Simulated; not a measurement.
**What P = 0.3 GPa does to B**

Start from B in a hypothetical prototype cell (space group Cmce, No. 64; a = 2.938 Å, b = 5.324 Å, c = 3.264 Å). This is not boron's stable form at low pressure, which is built from B₁₂ icosahedra and is a semiconductor.

Perturbation: cell and atoms relaxed at P = 0.3 GPa.

Computed with PBE (PAW; 420 eV plane waves; without spin-orbit coupling). Settings: 13×13×10 k-points, 0.05 eV Fermi–Dirac smearing.

| quantity | base | changed | shift |
|---|---|---|---|
| density | 2.813 g/cm³ | 2.816 g/cm³ | rise below 0.01 g/cm³ |
| shortest interatomic distance | 1.762 Å | 1.761 Å | -0.001 Å |
| band gap | zero | zero | – |

Final structure:

```
CELL_PARAMETERS angstrom
      1.46842    -2.66118     0.00000
      1.46842     2.66118     0.00000
      0.00000     0.00000     3.26254
ATOMIC_POSITIONS crystal
  B  0.34404 0.65596 0.59013
  B  0.65596 0.34404 0.40987
  B  0.84404 0.15596 0.90987
  B  0.15596 0.84404 0.09013
```

Relaxations keep the symmetry of their start, so a distortion to a lower symmetry or another phase is not found.
